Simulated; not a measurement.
# Element substitutions in Nb

Start from Nb in the bcc (W type) structure (space group Im-3m, No. 229).

```
Nb
1.0
   -1.65135     1.65135     1.65135
    1.65135    -1.65135     1.65135
    1.65135     1.65135    -1.65135
Nb
1
Cartesian
  0.00000   0.00000   0.00000
```

Each row replaces one element on all its sites; cell and atoms are relaxed.

Computed with r2SCAN/PAW, no spin-orbit coupling.

```tsv
variant	density	shortest interatomic distance
base	8.56 g/cm³	2.860 Å
Nb → Zr	___	___
Nb → Y	4.39 g/cm³	3.522 Å
Nb → V	6.38 g/cm³	2.583 Å
Nb → Mo	10.19 g/cm³	2.729 Å
```

Some entries are withheld; estimate them.


- Nb → Zr, density: 6.60 g/cm³
- Nb → Zr, shortest interatomic distance: 3.101 Å

Whether these cells are dynamically stable was not tested. At ambient pressure, Y is bcc only at high temperature; at room temperature it is hcp. Starting moments died away, wholly or in part, for Nb → V; another magnetic solution may exist. All final runs are without spin polarisation. Y has a high density of states at the Fermi level and may be magnetic at this level. This is not the structure that Zr has at room temperature and ambient pressure.
